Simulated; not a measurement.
Base system: CuI in the zinc blende structure (space group F-43m, No. 216; a = 6.021 Å).

Perturbation: a fraction x = 0.75 of the I sites is given to Cl, ordered in a cell of 8 atoms (starting symmetry Pmm2) and fully relaxed.

The other end (x = 1) is CuCl in the zinc blende structure (space group F-43m, No. 216): 19.22 Å³/atom, gap 0.96 eV.

Levels (PAW, earlier PAW set): r2SCAN (500 eV, no SOC); HSE06 (420 eV, no spin-orbit coupling).

The geometry is relaxed with r2SCAN.

| Quantity | Value |
|---|---|
| r2SCAN band gap | 1.05 eV |

Problem. How does going to HSE06 change the band gap?

Solution. The band gap rises by 1.20 eV (1.05 eV → 2.25 eV).

Single points use the geometry relaxed with r2SCAN. These are small ordered cells, not random alloys; other orderings at the same x differ. Spin-orbit coupling, missing from the scalar runs, can matter with I. No phonon test of stability was made. No Hubbard U is applied. The final runs are not spin-polarised.
